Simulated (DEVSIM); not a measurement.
## abrupt In0.49Ga0.51P p-n junction

Structure: abrupt In0.49Ga0.51P p-n junction, at 250 K.

| layer (left to right) | material | thickness (μm) | Nd (cm⁻³) | Na (cm⁻³) | τn (s) | τp (s) |
|---|---|---|---|---|---|---|
| 1 | In0.49Ga0.51P | 0.220 | - | 1.1e15 | 3.9e-8 | 3.9e-8 |
| 2 | In0.49Ga0.51P | 0.360 | 3.6e14 | - | 3.9e-8 | 3.9e-7 |

Left contact: ohmic. Right contact: ohmic. Voltage is applied to the left contact. Recombination: SRH at mid-gap, radiative. Mobility is μmin + (μ − μmin)/(1 + (N/Nref)^α).

The device is made up for the run: typed textbook-type constants, with dimensions and the other settings drawn at random. Values at 300 K; Nc and Nv go as T^1.5, mobilities as T to minus their exponent, the gap by Varshni's rule with the affinity fixed.

| parameter | In0.49Ga0.51P |
|---|---|
| gap (eV) | 1.89 |
| affinity (eV) | 4 |
| permittivity | 11.8 |
| Nc (cm⁻³) | 9e17 |
| Nv (cm⁻³) | 1.3e19 |
| μn (cm²/Vs) | 1500 |
| μp (cm²/Vs) | 80 |
| μn,min | 400 |
| μp,min | 15 |
| Nref,n | 2e16 |
| Nref,p | 1.5e17 |
| αn | 0.7 |
| αp | 0.8 |
| T exponent of μn | 1.66 |
| T exponent of μp | 2 |
| B (cm³/s) | 1e-10 |
| Varshni α (eV/K) | 0.0005 |
| Varshni β (K) | 250 |

Simulated with DEVSIM: 1D drift-diffusion, Boltzmann statistics, complete ionisation; no tunnelling, impact ionisation, image-force lowering or self-heating.

Potential step across the device at zero bias: 1.551 V
Largest field in the device at zero bias: 28000 V/cm
Dark forward voltage at 1 A/cm²: 1.435 V
Dark forward voltage at 100 A/cm²: 1.579 V

Dark forward current:

(V (V), J (A/cm²)): (0.45, 1.1e-14); (0.50, 3.7e-14); (0.60, 4.2e-13); (0.65, 1.4e-12); (0.70, 4.7e-12); (0.80, 5.5e-11); (0.85, 1.9e-10); (0.95, 3.0e-9); (1.00, 1.6e-8); (1.05, 1.0e-7); (1.15, 6.3e-6); (1.20, 5.4e-5); (1.25, 0.00046); (1.35, 0.032); (1.40, 0.25); (1.50, 12); (1.55, 54); (1.60, 160); (1.70, 460); (1.75, 610); (1.80, 750); (1.90, 1000); (1.95, 1200); (2.05, 1400); (2.10, 1500); (2.15, 1700); (2.25, 1900); (2.30, 2000)
